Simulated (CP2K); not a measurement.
## Relaxation of the atoms of Cd4SF6 (P4_2/nmc, 22 atoms in the cell) at several settings

```yaml
crystal:
  lattice:
    - [7.89101, 0.00000, 0.00000]
    - [0.00000, 7.89101, 0.00000]
    - [0.00000, 0.00000, 5.51060]
  atoms:
    - { symbol: Cd, position: [0.50000, 0.76500, 0.23359] }
    - { symbol: Cd, position: [0.73500, 0.00000, 0.73359] }
    - { symbol: Cd, position: [0.50000, 0.23500, 0.23359] }
    - { symbol: Cd, position: [0.26500, 0.00000, 0.73359] }
    - { symbol: Cd, position: [0.00000, 0.73500, 0.26641] }
    - { symbol: Cd, position: [0.23500, 0.50000, 0.76641] }
    - { symbol: Cd, position: [0.00000, 0.26500, 0.26641] }
    - { symbol: Cd, position: [0.76500, 0.50000, 0.76641] }
    - { symbol: S, position: [0.00000, 0.00000, 0.50000] }
    - { symbol: S, position: [0.50000, 0.50000, 0.00000] }
    - { symbol: F, position: [0.28556, 0.28556, 0.50000] }
    - { symbol: F, position: [0.21444, 0.78556, 0.00000] }
    - { symbol: F, position: [0.71444, 0.71444, 0.50000] }
    - { symbol: F, position: [0.78556, 0.21444, 0.00000] }
    - { symbol: F, position: [0.21444, 0.21444, 0.00000] }
    - { symbol: F, position: [0.28556, 0.71444, 0.50000] }
    - { symbol: F, position: [0.78556, 0.78556, 0.00000] }
    - { symbol: F, position: [0.71444, 0.28556, 0.50000] }
    - { symbol: F, position: [0.50000, 0.00000, 0.97354] }
    - { symbol: F, position: [0.50000, 0.00000, 0.47354] }
    - { symbol: F, position: [0.00000, 0.50000, 0.52646] }
    - { symbol: F, position: [0.00000, 0.50000, 0.02646] }
```

Base: CP2K with PBEsol, GPW, DZVP-MOLOPT-PBE-GTH basis, GTH-PBE potentials (POTENTIAL_UZH). Its settings: CUTOFF = 550 Ry; REL_CUTOFF = 60 Ry; KPOINTS/SCHEME = MONKHORST-PACK 3 3 4; GAMMA_CENTERED = T; XC_FUNCTIONAL = PBE:PBESOL; Cd/BASIS_SET = DZVP-MOLOPT-PBE-GTH-q12; Cd/POTENTIAL = GTH-PBE-q12; S/BASIS_SET = DZVP-MOLOPT-PBE-GTH-q6; S/POTENTIAL = GTH-PBE-q6; F/BASIS_SET = DZVP-MOLOPT-PBE-GTH-q7; F/POTENTIAL = GTH-PBE-q7; METHOD = GPW; EPS_DEFAULT = 1e-11; NGRIDS = 5; SCF_GUESS = ATOMIC; EPS_SCF = 1e-06; MAX_SCF = 100; ADDED_MOS = 30; MIXING/METHOD = BROYDEN_MIXING; MIXING/ALPHA = 0.4. Starting volume 15.60 Å³ per atom.

Each line gives the change from the base single point and the result:

- atoms moved at random; EPS_SCF: 1e-06 → 0.001; EXTRAPOLATION: default → USE_GUESS; MAX_FORCE: default → 0.00058; RMS_FORCE: default → 0.00039: pressure 0.41 GPa; largest force (vector length) 0.010 eV/Å; relaxation steps 11; free energy against the base single point 7.9 meV/atom.
- atoms moved at random; EPS_SCF: 1e-06 → 1e-07; EXTRAPOLATION: default → USE_GUESS; MAX_FORCE: default → 0.00058; RMS_FORCE: default → 0.00039: pressure 0.40 GPa; largest force (vector length) 0.010 eV/Å; relaxation steps 11; free energy against the base single point -1.4 meV/atom.
- atoms moved at random; EPS_SCF: 1e-06 → 1e-07; EXTRAPOLATION: default → USE_GUESS; MAX_FORCE: default → 0.0019; RMS_FORCE: default → 0.0013: pressure 0.40 GPa; largest force (vector length) 0.010 eV/Å; relaxation steps 11; free energy against the base single point -1.4 meV/atom.

The starting cell comes from a database of computed structures (which also holds hypothetical and non-ambient phases and stackings), without a prior relaxation at this level. Values carry the incompleteness of an atom-centred basis. The potentials were made for another functional than the one used.
